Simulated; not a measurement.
Base system: ZrO2 in the fluorite structure (space group Fm-3m, No. 225; a = 5.0893 Å). Axes: x, y, z lie along the cube axes.

Computed with r2SCAN/PAW, no spin-orbit coupling.

Base values:

The valley order is Γ 3.89 eV; X along ⟨100⟩ 4.29 eV; a point along ⟨110⟩, about 0.8 Å⁻¹ from Γ 4.29 eV; L along ⟨111⟩ 4.50 eV.

Now apply this change: the symmetric strain tensor [-0.0076 -0.0008 0.0014; -0.0008 -0.0008 -0.0042; 0.0014 -0.0042 -0.0066], atoms relaxed at fixed cell.

Task: Estimate the effect on the valley order.

Result: The valley order (the lowest conduction-band minima on the path, energy above the VBM, named in the base's zone; the strained cell's path has no line along ⟨110⟩, so the valley there was not followed and may still lie as low as X) becomes Γ 3.87 eV; X along [010] 4.31 eV; X along [001] 4.32 eV; X along [100] 4.32 eV (base: Γ 3.89 eV; X along ⟨100⟩ 4.29 eV; a point along ⟨110⟩, about 0.8 Å⁻¹ from Γ 4.29 eV; L along ⟨111⟩ 4.50 eV).

Task: Predict the new stress.

Result: The stress (xx, yy, zz, yz, xz, xy; compression positive) comes out as (5.23, 2.02, 4.76, 0.63, -0.21, 0.12) GPa.

The levels and masses belong to the bands next to the band gap. No phonon test of stability was made. This is not the structure that ZrO2 has at room temperature and ambient pressure.
